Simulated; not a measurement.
SiO2 (space group P4_12_12, No. 92)

```cif
data_O8Si4
_chemical_formula_sum 'Si4 O8'
_space_group_name_H-M_alt 'P41212'
_space_group_IT_number 92
_space_group_name_Hall 'P 4abw 2nw'
_cell_length_a 5.08450
_cell_length_b 5.08450
_cell_length_c 7.10033
_cell_angle_alpha 90.000
_cell_angle_beta 90.000
_cell_angle_gamma 90.000
loop_
_atom_site_label
_atom_site_type_symbol
_atom_site_symmetry_multiplicity
_atom_site_Wyckoff_symbol
_atom_site_fract_x
_atom_site_fract_y
_atom_site_fract_z
_atom_site_occupancy
Si1 Si 4 a 0.29379 0.29379 0.00000 1
O1 O 8 b 0.24121 0.09332 0.17417 1
```

Method: plane-wave PAW DFT at the PBE level (unnamed code 420 eV), no spin-orbit coupling. Γ-centred 5×5×4 mesh, Fermi–Dirac width 0.05 eV.

The volume per atom is 15.30 Å³ and the density is 2.17 g/cm³. The band gap is 5.51 eV, direct at Γ, the electron mass comes out as 0.54 mₑ and the hole mass is 1.6 mₑ along c, 1.9 mₑ across. The lowest conduction-band minima above the VBM is Γ 5.51 eV and the total energy is -591.365 eV/atom (σ→0; compares only within this code and set-up).

Masses are band curvatures over ±0.01 Å⁻¹ around the edge. No phonon test of stability was made.
